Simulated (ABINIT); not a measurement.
## Worked example: self-consistent single point of SnBi3 (I4/mmm, 4 atoms in the cell) in ABINIT

Level of theory: PBEsol, norm-conserving pseudopotentials (PseudoDojo nc-sr-04 PBEsol standard) (plane waves; ABINIT 10.0.3).

Input:

```
# SnBi3, PseudoDojo nc-sr-04 PBEsol standard
pp_dirpath "./"
pseudos "Sn.upf, Bi.upf"
acell 3*1.0 Angstrom
rprim
        -2.3505800000    2.3505800000    5.6640450000
         2.3505800000   -2.3505800000    5.6640450000
         2.3505800000    2.3505800000   -5.6640450000
natom 4
ntypat 2
znucl 50 83
typat 1 2 2 2
xcart
         0.0000000000    0.0000000000    0.0000000000
        -0.0000000000    0.0000000000   10.7034938076
         4.4419524340    0.0000000000    5.3517469038
        -0.0000000000    4.4419524340    5.3517469038
ecut 36
ixc -116133
occopt 3
tsmear 0.1 eV
nband 39
kptopt 1
ngkpt 6 6 6
nshiftk 1
shiftk 0 0 0
nstep 80
toldfe 1.0e-09
prtwf 0
prtden 0
```

Output (repeated stretches shortened):

```
 Symmetries : space group I4/m m m (#139); Bravais tI (body-center tetrag.)

 -outvars: echo values of preprocessed input variables --------
            acell      1.8897261329E+00  1.8897261329E+00  1.8897261329E+00 Bohr
             ecut      3.60000000E+01 Hartree
              ixc     -116133
         kptrlatt        6    0    0      0    6    0      0    0    6
          kptrlen      5.33034294E+01
            natom           4
            nband          39
            ngfft          72      72      72
             nkpt          30
            nstep          80
             nsym          16
           ntypat           2
           occopt           3
            rprim     -2.3505800000E+00  2.3505800000E+00  5.6640450000E+00
                       2.3505800000E+00 -2.3505800000E+00  5.6640450000E+00
                       2.3505800000E+00  2.3505800000E+00 -5.6640450000E+00
          spgroup         139
           toldfe      1.00000000E-09 Hartree
           tsmear      3.67493254E-03 Hartree
            typat      1  2  2  2
             xred      0.0000000000E+00  0.0000000000E+00  0.0000000000E+00
                       5.0000000000E-01  5.0000000000E-01  0.0000000000E+00
                       2.5000000000E-01  7.5000000000E-01  5.0000000000E-01
                       7.5000000000E-01  2.5000000000E-01  5.0000000000E-01
            znucl       50.00000   83.00000

== DATASET  1 ==================================================================

 Real(R)+Recip(G) space primitive vectors, cartesian coordinates (Bohr,Bohr^-1):
 R(1)= -4.4419525  4.4419525 10.7034939  G(1)=  0.0000000  0.1125631  0.0467137
 R(2)=  4.4419525 -4.4419525 10.7034939  G(2)=  0.1125631  0.0000000  0.0467137
 R(3)=  4.4419525  4.4419525-10.7034939  G(3)=  0.1125631  0.1125631  0.0000000
 Unit cell volume ucvol=  8.4476005E+02 bohr^3
 Angles (23,13,12)=  1.38055991E+02  1.38055991E+02  6.08172564E+01 degrees

 getcut: wavevector=  0.0000  0.0000  0.0000  ngfft=  72  72  72
         ecut(hartree)=     36.000   => boxcut(ratio)=   2.14814

12 -116133 3 -1 1630                          pspcod,pspxc,lmax,lloc,mmax
     nproj     2     2     2     2

12 -116133 3 -1 1474                          pspcod,pspxc,lmax,lloc,mmax
     nproj     2     2     2     2

   1.08718945E+04                                ecore*ucvol(ha*bohr**3)

_setup2: Arith. and geom. avg. npw (full set) are    8713.079    8713.066

--- !BeginCycle
solver: {iscf: 7, nstep: 80, nline: 4, wfoptalg: 0, }
tolerances: {toldfe: 1.00E-09, }
...

     iter   Etot(hartree)      deltaE(h)  residm     vres2
 ETOT  1  -323.12686682066    -3.231E+02 5.296E-01 1.181E+01
 ETOT  2  -323.68188878218    -5.550E-01 1.778E-02 3.106E+01
 ETOT  3  -323.68338751714    -1.499E-03 3.535E-03 1.191E+01
 ETOT  4  -323.68424014928    -8.526E-04 1.493E-03 1.078E-02
 ETOT  5  -323.68424087342    -7.241E-07 7.961E-04 1.644E-03
 ETOT  6  -323.68424094994    -7.653E-08 9.463E-04 2.407E-05
 ETOT  7  -323.68424095064    -6.994E-10 3.325E-04 8.411E-06
 ETOT  8  -323.68424095129    -6.437E-10 4.156E-04 6.973E-08

 At SCF step    8, etot is converged :
  for the second time, diff in etot=  6.437E-10 < toldfe=  1.000E-09

 Cartesian components of stress tensor (hartree/bohr^3)
  sigma(1 1)=  8.24048995E-05  sigma(3 2)=  0.00000000E+00
  sigma(2 2)=  8.24048995E-05  sigma(3 1)=  0.00000000E+00
  sigma(3 3)=  9.75731743E-05  sigma(2 1)=  0.00000000E+00

 ----iterations are completed or convergence reached----

 reduced coordinates (array xred) for    4 atoms
       0.000000000000      0.000000000000      0.000000000000
       0.500000000000      0.500000000000      0.000000000000
       0.250000000000      0.750000000000      0.500000000000
       0.750000000000      0.250000000000      0.500000000000
 cartesian forces (eV/Angstrom) at end:
    1     -0.00000000000000    -0.00000000000000    -0.00000000000000
    2     -0.00000000000000    -0.00000000000000    -0.00000000000000
    3      0.00000000000000     0.00000000000000     0.00000000000000
    4     -0.00000000000000    -0.00000000000000    -0.00000000000000
 frms,max,avg= 7.9629974E-29 1.6095525E-28   0.000E+00  0.000E+00  0.000E+00 e/A
 length scales=  1.889726132886  1.889726132886  1.889726132886 bohr
              =  1.000000000000  1.000000000000  1.000000000000 angstroms
 Fermi (or HOMO) energy (hartree) =   0.18703   Average Vxc (hartree)=  -0.38829
 Eigenvalues (hartree) for nkpt=  30  k points:
 kpt#   1, nband= 39, wtk=  0.00463, kpt=  0.0000  0.0000  0.0000 (reduced coord)
  -0.66008   -0.65615   -0.65612   -0.65461   -0.65461   -0.65330   -0.65330   -0.65281
  -0.65162   -0.65127   -0.65118   -0.65082   -0.65082   -0.65037   -0.64686   -0.60382
  -0.60327   -0.60327   -0.60229   -0.60194   -0.29363   -0.19113   -0.14150   -0.02471
   0.01181    0.08754    0.08754    0.10851    0.10851    0.17973    0.19156    0.27059
   0.27059    0.36459    0.38936    0.38936    0.39980    0.43244    0.45607
      occupation numbers for kpt#   1
   2.00000    2.00000    2.00000    2.00000    2.00000    2.00000    2.00000    2.00000
   2.00000    2.00000    2.00000    2.00000    2.00000    2.00000    2.00000    2.00000
   2.00000    2.00000    2.00000    2.00000    2.00000    2.00000    2.00000    2.00000
   2.00000    2.00000    2.00000    2.00000    2.00000    1.75844    0.45100    0.00000
   0.00000    0.00000    0.00000    0.00000    0.00000    0.00000    0.00000
 prteigrs : prtvol=0 or 1, do not print more k-points.

--- !EnergyTerms
comment             : Components of total free energy in Hartree
kinetic             :  1.64034152867311E+02
hartree             :  6.42422742336873E+01
xc                  : -8.54710752061164E+01
Ewald energy        : -2.10856996809025E+02
psp_core            :  1.28698018693146E+01
local_psp           : -1.83452143279147E+02
non_local_psp       : -8.50469046048438E+01
internal            : -3.23680890928819E+02
'-kT*entropy'       : -3.35002246845300E-03
total_energy        : -3.23684240951288E+02
total_energy_eV     : -8.80789612995823E+03
band_energy         : -2.58842560878222E+01
...

-Cartesian components of stress tensor (GPa)         [Pressure= -2.5732E+00 GPa]
- sigma(1 1)=  2.42443544E+00  sigma(3 2)=  0.00000000E+00
- sigma(2 2)=  2.42443544E+00  sigma(3 1)=  0.00000000E+00
- sigma(3 3)=  2.87070141E+00  sigma(2 1)=  0.00000000E+00

 Calculation completed.
```

The run converged in 8 iterations.

The starting cell comes from a database of computed structures (which also holds hypothetical and non-ambient phases and stackings), without a prior relaxation at this level.

Cost on one core of a shared machine: roughly 10 min.
